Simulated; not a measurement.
```yaml
crystal:
  lattice:
    - [0.02581, 2.58482, 2.58482]
    - [2.58482, 0.02581, 2.58482]
    - [2.58482, 2.58482, 0.02581]
  atoms:
    - { symbol: Be, position: [0.00055, 0.00055, 0.00055] }
    - { symbol: Se, position: [0.24945, 0.24945, 0.24945] }
```

Level of theory: PBEsol with spin-orbit coupling, rigid bands (plane waves, PAW). Condition of this run: uniaxial stress along [111] of -2 GPa (compression positive) (the target of the relaxation). Geometry: cell and atoms relaxed with PBEsol, then loaded as said.

Task: What conductivity effective mass do dilute holes have at 300 K, from the conductivity averaged over directions?

Result: 0.53 mₑ. This average hides a strong anisotropy: under this tension holes are much heavier along [111] than across it.

Task: Predict the electron conductivity mass (n e² τ/σ) at 300 K, from the conductivity averaged over directions.

Result: 0.35 mₑ. Electrons are only slightly anisotropic, a little lighter along [111] than across it.

Task: And the band gap?

Result: 2.30 eV at this level; semilocal functionals usually fall short of the measured gap.

Rigid bands, one relaxation time for all states, no polarons.
